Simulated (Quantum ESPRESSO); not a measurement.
Troubleshooting Quantum ESPRESSO: a failed run on I (P1, 4 atoms in the cell). The aim is a zone-centre phonon calculation with DFT, PBE, plane waves, GBRV 1.5 ultrasoft (PBE) pseudopotentials.

The self-consistent step had converged with these keywords: prefix = scf; ecutwfc = 40 Ry; ecutrho = 200 Ry; occupations = smearing; smearing = fd; degauss = 0.00147 Ry; potentials = {I: i_pbe_v1.uspp.F.UPF}; K_POINTS = automatic 5 5 2 0 0 0; conv_thr = 1e-11 Ry. The next shown step is ph.x.

Input as run:

```fortran
phonons at the zone centre
&inputph
 prefix = 'scf',
 outdir = './work',
 tr2_ph = 1.0d-14,
 fildyn = 'dyn.G',
 epsil = .true.,
/
0.0 0.0 0.0
```

Output, abridged:

```
     Reading xml data from directory:

     ./work/scf.save/

     G-vector sticks info
     --------------------
     sticks:   dense  smooth     PW     G-vecs:    dense   smooth      PW
     Sum         995     797    235                54953    39379    6351

     Reading collected, re-writing distributed wavefunctions in ./work/

 %%%%%%%%%%%%%%%%%%%%%%%%%%%%%%%%%%%%%%%%%%%%%%%%%%%%%%%%%%%%%%%%%%%%%%%%%%%%%%
     Error in routine phq_readin (1):
     no elec. field with metals
 %%%%%%%%%%%%%%%%%%%%%%%%%%%%%%%%%%%%%%%%%%%%%%%%%%%%%%%%%%%%%%%%%%%%%%%%%%%%%%

     stopping ...
```

Q: From the messages shown, name the fault and mend the input.

A: The fault is the dielectric response asked with smeared occupations. The response to a homogeneous field is defined for insulators with fixed occupations. To fix it, drop the request, or use fixed occupations in an insulator. The program stopped in the step ph.x before computing anything there.

On the sound input: the starting cell has typed, rounded lattice constants, without a prior relaxation at this level. Its atoms were displaced at random from the sites of space group no. 64. Forces in this geometry exceed 1 eV/Å.
